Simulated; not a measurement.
Start of a relaxation of (Hf,Ce)O2 alloy cell CeHfO4 (polar orthorhombic (Pca2_1) start), prepared with a machine-learned potential:

```xyz
24
Lattice="5.4563 0.0009 -0.0218 0.0017 10.5241 0.0049 -0.0211 0.0024 5.3023" Properties=species:S:1:pos:R:3 pbc="T T T"
Hf     2.8545     3.9098     1.5152
Ce     2.8605     9.0904     1.3621
Ce     5.3475     4.0031     4.2217
Hf     5.3008     9.0395     3.9571
Ce     2.6966     1.3407     4.1455
Hf     2.4450     6.5941     4.1278
Ce     0.0613     1.2927     1.5498
Hf     0.1661     6.6508     1.4321
O      4.5170     5.0835     0.7672
O      4.4792    10.3216     0.0660
O      3.3538     5.0501     3.2518
O      3.9600    10.3982     2.7994
O      1.0850    -0.0076     3.2006
O      0.7251     5.6381     3.1610
O      1.7759     0.2357     0.5451
O      1.8008     5.4947     0.5069
O      1.4953     2.7974     2.7880
O      1.5434     7.8956     2.7404
O      1.3547     2.8124     0.2146
O      1.0901     7.9654     0.0352
O      3.9749     2.6086     0.2504
O      3.9039     7.6918    -0.1356
O      4.1733     2.6371     2.8041
O      4.3401     7.7787     2.5936
```

Calculation: PBE (plane waves to 420 eV, PAW). Spin–orbit coupling is left out; the runs are not spin-polarised; cerium has no Hubbard term. Its k-point mesh 4×2×4, Fermi–Dirac width 0.01 eV.

Held fixed: nothing of the cell; free forces relaxed under 0.03 eV/Å.

Question: What does it relax into, and how much energy is released?

Answer: The energy falls by 0.296 eV, and the end has space group P1, as the start already had: Pca2_1 names only the parent structure on which Hf and Ce were mixed.

```xyz
24
Lattice="5.4475 0.0906 -0.1306 0.1738 10.6524 -0.1694 -0.1269 -0.0857 5.2967" Properties=species:S:1:pos:R:3 pbc="T T T"
Hf     2.8620     3.9371     1.4174
Ce     2.9906     9.2477     1.2338
Ce     5.3117     4.1083     4.0771
Hf     5.7011     9.4755     3.6812
Ce     2.7153     1.3275     4.0063
Hf     2.3249     6.5725     4.1371
Ce     0.0902     1.3218     1.4183
Hf     0.0887     6.7424     1.3509
O      4.4770     5.1488     0.6473
O      4.5168    10.5119    -0.2380
O      3.2918     5.1240     3.1316
O      4.2845    10.7153     2.4807
O      1.3000    -0.0555     2.7529
O      0.6221     5.7084     3.1221
O      1.5567     0.0130     0.0341
O      1.6933     5.4763     0.4338
O      1.4960     2.7873     2.6962
O      1.7820     7.9966     2.7265
O      1.4280     2.7654     0.1231
O      1.0781     8.0332    -0.0297
O      4.0411     2.6987     0.0823
O      3.8648     7.6221     0.0054
O      4.1813     2.7098     2.6580
O      4.6072     8.1509     2.5032
```
